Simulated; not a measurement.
Results of LDA (PAW) for MoSe2 (P-3m1, No. 164, 12 atoms in the cell; a film of four MoSe2 layers with vacuum between its periodic images, not the bulk crystal; start mp-1027692; a measured phase of this formula has another space group).

Settings: plane-wave cutoff 520 eV, 12×12×1 k mesh (along the axes of the cell as run), Fermi–Dirac smearing 0.01 eV, no spin polarisation, scalar-relativistic PAW data made under PBE.

Cell (relaxed at this level):

Space group P-3m1 (No. 164); a = 3.247 Å, b = 3.247 Å, c = 34.570 Å, α = 90.00°, β = 90.00°, γ = 120.00°

```
atom  site  symmetry       x       y       z
----  ----  --------  ------  ------  ------
Mo      2d       3m.  0.3333  0.6667  0.0922
Mo      2d       3m.  0.6667  0.3333  0.2763
Se      2d       3m.  0.6667  0.3333  0.0442
Se      2d       3m.  0.3333  0.6667  0.3242
Se      2d       3m.  0.3333  0.6667  0.2284
Se      2d       3m.  0.6667  0.3333  0.1401
```

**Question.** Estimate the band gap, smallest direct gap on the k points sampled and direct gap at Γ that the calculation returns.

**Answer.** 
- band gap = 0.84 eV
- smallest direct gap on the k points sampled = 1.55 eV
- direct gap at Γ = 2.61 eV

Spin–orbit coupling is not included.

Computed values are for the static lattice.

It cost roughly 3 core-minutes of CPU time.

A start named mp-… is a Materials Project structure, which need not be a measured phase.
